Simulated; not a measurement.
Start of a relaxation of fcc Pb (0 0 1) on diamond (0 0 1) (film strained to the substrate, started from cuts of the bulks and a machine-learned relaxation), prepared with a machine-learned potential:

```
CELL_PARAMETERS angstrom
      3.57155     0.00000    -0.00737
      0.00000     3.57155    -0.00510
     -0.49776     0.41065    25.14030
ATOMIC_POSITIONS crystal
  C  0.99692 0.98132 0.07653
  C  0.49812 0.48460 0.07583
  C  0.33952 0.13649 0.04572
  C  0.64720 0.83380 0.04650
  C  0.50844 0.97586 0.14723
  C  0.00867 0.47570 0.14923
  C  0.76507 0.24183 0.11278
  C  0.24111 0.71668 0.11288
  C  0.02015 0.96824 0.21962
  C  0.52012 0.46826 0.21960
  C  0.26576 0.22062 0.18400
  C  0.76307 0.72357 0.18400
  C  0.53149 0.96073 0.29056
  C  0.03141 0.46082 0.29062
  C  0.77605 0.21485 0.25511
  C  0.27557 0.71432 0.25511
  C  0.04292 0.95349 0.36152
  C  0.54244 0.45295 0.36152
  C  0.28710 0.20701 0.32603
  C  0.78703 0.70709 0.32608
  C  0.55512 0.94408 0.43262
  C  0.05236 0.44718 0.43263
  C  0.79820 0.19945 0.39704
  C  0.29819 0.69943 0.39702
  C  0.07673 0.95108 0.50376
  C  0.55258 0.42524 0.50377
  C  0.30906 0.19189 0.46736
  C  0.80936 0.69173 0.46941
  C  0.67147 0.83313 0.57036
  C  0.97762 0.53038 0.57048
  C  0.82025 0.18414 0.54099
  C  0.32015 0.68458 0.54007
  Pb 0.84448 0.16133 0.76025
  Pb 0.32514 0.66112 0.65747
  Pb 0.00701 0.19012 0.96227
  Pb 0.37203 0.66898 0.85734
```

These are PBE (plane waves to 420 eV, PAW) values and carry that method's errors. Spin–orbit coupling is left out; the runs are not spin-polarised. Its k-point mesh 9×9×1, Fermi–Dirac width 0.05 eV.

Held fixed: cell quantities a, b, gamma; free forces relaxed under 0.04 eV/Å.

### Question
What does it relax into, and how much energy is released?

### Answer
The energy falls by 0.085 eV, and the end has space group P1.

```
CELL_PARAMETERS angstrom
      3.57147     0.00000    -0.02488
      0.00004     3.57155     0.00397
     -0.62127     0.47427    25.00835
ATOMIC_POSITIONS crystal
  C  0.97959 0.00012 0.07603
  C  0.47940 0.50077 0.07401
  C  0.31492 0.15846 0.04425
  C  0.62985 0.85144 0.04439
  C  0.49543 0.99066 0.14678
  C  0.99595 0.49028 0.14864
  C  0.75100 0.25981 0.11183
  C  0.22444 0.73121 0.11183
  C  0.01168 0.98048 0.21916
  C  0.51163 0.48045 0.21910
  C  0.25461 0.23385 0.18341
  C  0.75276 0.73709 0.18341
  C  0.52765 0.97037 0.29052
  C  0.02762 0.47047 0.29060
  C  0.77012 0.22597 0.25485
  C  0.26917 0.72493 0.25484
  C  0.04408 0.96087 0.36199
  C  0.54314 0.45983 0.36199
  C  0.28563 0.21534 0.32624
  C  0.78560 0.71544 0.32631
  C  0.56049 0.94865 0.43343
  C  0.05864 0.45185 0.43342
  C  0.80161 0.20532 0.39774
  C  0.30155 0.70529 0.39767
  C  0.08890 0.95437 0.50501
  C  0.56227 0.42576 0.50500
  C  0.31727 0.19544 0.46820
  C  0.81779 0.69500 0.47005
  C  0.68348 0.83359 0.57242
  C  0.99855 0.52693 0.57259
  C  0.83381 0.18468 0.54284
  C  0.33363 0.68538 0.54081
  Pb 0.90054 0.10726 0.76011
  Pb 0.36534 0.62764 0.65808
  Pb 0.94284 0.06482 0.95889
  Pb 0.41691 0.59226 0.85689
```
